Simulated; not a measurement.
Start of a relaxation of SiC-ML on SiC-ML (SiC-ML a predicted or substrate-bound sheet, here free):

```
CELL_PARAMETERS angstrom
      3.09123     0.00000     0.00000
     -1.54562     2.67709     0.00000
      0.00000     0.00000    21.35000
ATOMIC_POSITIONS crystal
  Si 0.33333 0.66667 0.42155
  C  0.66667 0.33333 0.42155
  Si 0.33333 0.66667 0.57845
  C  0.66667 0.33333 0.57845
```

The numbers are results of PBE+D3(BJ) (plane waves to 420 eV, PAW), not measurements. Scalar-relativistic, without spin–orbit coupling. Its k-point mesh 12×12×1, Fermi–Dirac width 0.01 eV. A dipole correction is on.

Held fixed: the whole cell; free forces relaxed under 0.012 eV/Å.

### Question
What does it relax into, and how much energy is released?

### Answer
The energy falls by 0.114 eV, and the end has space group P-6m2, which the start had and the run cannot lower; the largest move of an atom within the cell is 0.306 Å (C4).

```
CELL_PARAMETERS angstrom
      3.09123     0.00000     0.00000
     -1.54562     2.67709     0.00000
      0.00000     0.00000    21.35000
ATOMIC_POSITIONS crystal
  Si 0.33333 0.66667 0.40752
  C  0.66667 0.33333 0.40722
  Si 0.33333 0.66667 0.59248
  C  0.66667 0.33333 0.59278
```
